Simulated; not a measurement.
**RbBr, response to strain**

The reference is RbBr in the rock salt structure (space group Fm-3m, No. 225; a = 7.018 Å). Axes: x, y, z lie along the cube axes.

Strains are applied to the cell and any free atomic positions relax; under biaxial strain the out-of-plane vector relaxes too.

The values are results of an electronic-structure code, PBE, PAW, cutoff 420 eV, without spin-orbit coupling, not measurements.

Notes on the quantities. energy relative to the base: free energy F.

```tsv
biaxial strain, plane normal [001], relaxed out of plane (%)	energy relative to the base (meV/atom)
0	0.0
0.5	0.2
1	?
1.5	1.7
2	2.9
2.5	4.5
3	6.3
```

Fit ΔE = Aε² + Bε³ (ε in %) to the rows shown and predict the withheld row.

Least squares on the printed values gives A = 0.797 and B = -0.032 meV/atom (largest residual 0.0 meV/atom); this predicts 0.8 meV/atom, and the run gives 0.8 meV/atom, in agreement.

No phonon test of stability was made.
